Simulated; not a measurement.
Cell and atoms of amorphous Si24O48 on monolayer 1H MoS2 (0001): Atoms 1 to 36 are the crystal's; the lateral cell is the crystal's, and c was held.

```
MoO4S2Si2
1.0
    9.55421     0.00000     0.00000
    0.00000    11.03225     0.00000
    0.00000     0.00000    18.50788
Mo S Si O
12 24 24 48
Direct
  0.95980   0.12628   0.10029
  0.12619   0.37642   0.09935
  0.95994   0.62618   0.10012
  0.12641   0.87584   0.10079
  0.29252   0.12632   0.10044
  0.45922   0.37615   0.09983
  0.29253   0.62633   0.10019
  0.45928   0.87618   0.09968
  0.62612   0.12627   0.09998
  0.79304   0.37610   0.09999
  0.62610   0.62568   0.10025
  0.79321   0.87604   0.09999
  0.12628   0.04307   0.01610
  0.95928   0.29314   0.01541
  0.12612   0.54393   0.01537
  0.96020   0.79341   0.01598
  0.45852   0.04409   0.01606
  0.29295   0.29300   0.01540
  0.45940   0.54349   0.01570
  0.29196   0.79357   0.01590
  0.79351   0.04368   0.01609
  0.62624   0.29353   0.01556
  0.79295   0.54342   0.01565
  0.62656   0.79210   0.01626
  0.12613   0.04334   0.18497
  0.96032   0.29392   0.18414
  0.12641   0.54299   0.18436
  0.95926   0.79303   0.18475
  0.45949   0.04321   0.18450
  0.29230   0.29408   0.18433
  0.45896   0.54317   0.18453
  0.29409   0.79344   0.18458
  0.79290   0.04336   0.18450
  0.62581   0.29367   0.18411
  0.79318   0.54348   0.18406
  0.62595   0.79327   0.18449
  0.43452   0.27169   0.67961
  0.03085   0.88272   0.77900
  0.34392   0.34537   0.51873
  0.27542   0.02939   0.73525
  0.12740   0.70816   0.53790
  0.28105   0.49453   0.74150
  0.52502   0.00638   0.55969
  0.22561   0.94941   0.58433
  0.48313   0.58330   0.45115
  0.05320   0.70223   0.37368
  0.88784   0.46470   0.39775
  0.50718   0.14888   0.43638
  0.50312   0.87629   0.81784
  0.53126   0.86944   0.42135
  0.73875   0.93788   0.80752
  0.69573   0.10174   0.67694
  0.04663   0.51002   0.63650
  0.89841   0.74062   0.64631
  0.66496   0.73708   0.54288
  0.02097   0.33672   0.51637
  0.66029   0.38355   0.38938
  0.92629   0.07579   0.54970
  0.27783   0.68746   0.80000
  0.83281   0.86630   0.43611
  0.59768   0.22308   0.68824
  0.79390   0.39520   0.33296
  0.16046   0.70370   0.31137
  0.18315   0.32159   0.53915
  0.85487   0.97881   0.49364
  0.40158   0.39045   0.73103
  0.40823   0.75857   0.83918
  0.78195   0.74431   0.48107
  0.61693   0.94838   0.87220
  0.24236   0.81747   0.54636
  0.98570   0.76857   0.57280
  0.32123   0.16405   0.70430
  0.15743   0.58828   0.58723
  0.35853   0.02775   0.55312
  0.94748   0.84276   0.70424
  0.45867   0.00611   0.40821
  0.68744   0.89073   0.38871
  0.46619   0.73019   0.41579
  0.56604   0.62163   0.52727
  0.59676   0.11053   0.50967
  0.92274   0.59910   0.37119
  0.11892   0.01190   0.77268
  0.37098   0.48420   0.48723
  0.54615   0.49791   0.38558
  0.42579   0.31595   0.59496
  0.75121   0.05878   0.75576
  0.13795   0.77390   0.80308
  0.75847   0.43246   0.45860
  0.25067   0.54381   0.82613
  0.12096   0.67089   0.45532
  0.58800   0.00078   0.63975
  0.94599   0.20505   0.50952
  0.93273   0.60334   0.67380
  0.13991   0.44518   0.69973
  0.73064   0.75069   0.62281
  0.96676   0.83511   0.38863
  0.32065   0.63762   0.71696
  0.39703   0.98197   0.78915
  0.63589   0.83891   0.76295
  0.26277   0.93154   0.66908
  0.56099   0.86762   0.51973
  0.37918   0.23842   0.45898
  0.82999   0.10407   0.62173
  0.02199   0.39971   0.43636
  0.95863   0.41620   0.58493
  0.60466   0.24132   0.38794
  0.08066   0.02302   0.57284
  0.89664   0.90143   0.83395
```

These are PBE, scalar-relativistic without spin-orbit coupling (plane waves to 420 eV, PAW) values and carry that method's errors.

The film was packed at random, melted and quenched on the CHGNet potential while the crystal's atoms were held, annealed with the faces free, and all was then relaxed with DFT. O atoms were pushed apart under 1.9 Å during the dynamics, to hinder bonds among them. The hot cell started wider than the set density and was brought back towards it in steps. It is the lowest in DFT energy of 4 quenches. It is a model cell: composition and starting density were chosen by hand. No dispersion term was used.

Bonds are counted up to Mo-Mo 3.04 Å, Mo-S 2.67 Å, Mo-Si 2.74 Å, Mo-O 2.42 Å, S-S 2.46 Å, S-Si 2.53 Å, S-O 2.05 Å, Si-Si 2.60 Å, Si-O 2.00 Å, O-O 1.58 Å. Two cations that share two anions don't count as bonded, nor two that share one unless they lie closer than Mo-Mo 2.95 Å, Mo-S 2.60 Å, Mo-Si 2.66 Å, S-S 2.25 Å, S-Si 2.31 Å, Si-Si 2.38 Å.

Question: Which bonds join crystal and film, and how many per nm² of interface (two interfaces a cell)?

Answer: No bonds within the cut-offs: the film rests on the crystal without bonds.

Question: Give the coordination and bond lengths of the film's atoms.

Answer: 
- Mean coordination of Si by anions = 4.00 (24 with 4)
- Mean coordination of O = 2.00 (1 with 1, 46 with 2, 1 with 3)
- Mean Si-O bond = 1.652 Å (spread 0.040 Å, 96 counted)
- Bond angle at Si = mean 109.3°, spread 7.8°
- Bond angle at O = mean 130.7°, spread 19.7°

Question: How many Si atoms have 0, 1, 2, 3 and 4 or more oxygen neighbours?

Answer: 4: 24.
